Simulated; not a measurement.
A calculation on Li₂O₂ (P6₃/mmc, No. 194) returned lattice constant a 3.123 Å, lattice parameter c 7.565 Å, equilibrium volume per atom 7.99 Å³/atom, cohesive energy 3.99 eV/atom, formation enthalpy -1.452 eV/atom.

Which level of theory produced these numbers?
A) PBEsol
B) PBE
C) LDA
D) r²SCAN+rVV10

A, PBEsol

The others give: LDA 3.060 Å, 7.411 Å, 7.51 Å³/atom, 4.49 eV/atom, -1.685 eV/atom; r²SCAN+rVV10 3.101 Å, 7.562 Å, 7.87 Å³/atom, 3.80 eV/atom, -1.566 eV/atom; PBE 3.161 Å, 7.690 Å, 8.32 Å³/atom, 3.77 eV/atom, -1.408 eV/atom.

Unless a cell is named, each level is at its own relaxed cell (LDA 7.51, PBE 8.32, PBEsol 7.99, r²SCAN+rVV10 7.87 Å³/atom).

Caveats: the relaxation could not lower the start's symmetry, so the cell can be a saddle point above a distorted one (LDA, r²SCAN+rVV10, PBE, PBEsol). The program's density-functional and Hartree–Fock values are scalar-relativistic unless marked +SOC, with PAW data made under PBE.
